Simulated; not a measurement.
## Band gap of AlZnInO4 (model structure, started from the InGaZnO4 type, R3m, No. 160, 7 atoms in the cell) at several levels of theory

No measured value is used here.

| level (code) | value (eV) |
|---|---|
| LDA | … |
| PBE+SOC | 1.88 |
| PBEsol+SOC | 1.78 |
| r²SCAN+SOC | 2.37 |
| dielectric-dependent PBEsol hybrid | 4.16 |
| HSE06+SOC | 3.61 |
| PBE0 | 4.33 |
| r²SCAN0 | … |

Task: Some entries are withheld; supply them.

Result: 
- LDA, value (eV): 1.83
- r²SCAN0, value (eV): 4.70

Computed values are for a static lattice. Levels without +SOC have no spin–orbit coupling; where heavier elements are present it shifts gaps, mostly down, and can invert bands.  The dielectric-dependent PBEsol hybrid took an exact-exchange fraction of 0.242 (1/ε∞ as computed). Values are at the PBEsol cell. Cutoffs and k meshes differ between the levels. The program's density-functional and Hartree–Fock values are scalar-relativistic unless marked +SOC, with PAW data made under PBE.

A model structure was made by putting elements into a prototype or built by hand; it is no filed structure, need not be a known phase, and can be a saddle point held by its symmetry.
